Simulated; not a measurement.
## A computed series for BP: element substitutions

Base system: BP in the zinc blende structure (space group F-43m, No. 216; a = 4.5202 Å).

Each row replaces one element on all its sites; cell and atoms are relaxed.

Level of theory: PBEsol (PAW, no spin-orbit coupling).

| change | band gap | density | width of the top valence band |
|---|---|---|---|
| base | 1.11 eV | 3.01 g/cm³ | 5.60 eV |
| P → Cl | 0.85 eV | 1.63 g/cm³ | 3.41 eV |
| B → In | ? | ? | ? |
| P → Cu | zero | 5.09 g/cm³ | – |
| P → As | 1.08 eV | 5.25 g/cm³ | 5.27 eV |

### Question
Complete the table.

### Answer

- B → In, band gap: 0.57 eV
- B → In, density: 4.77 g/cm³
- B → In, width of the top valence band: 2.92 eV

No phonon test of stability was made. As relaxed here, BCl and CuB are hypothetical phases, not in the database extracts checked. All final runs are without spin polarisation.
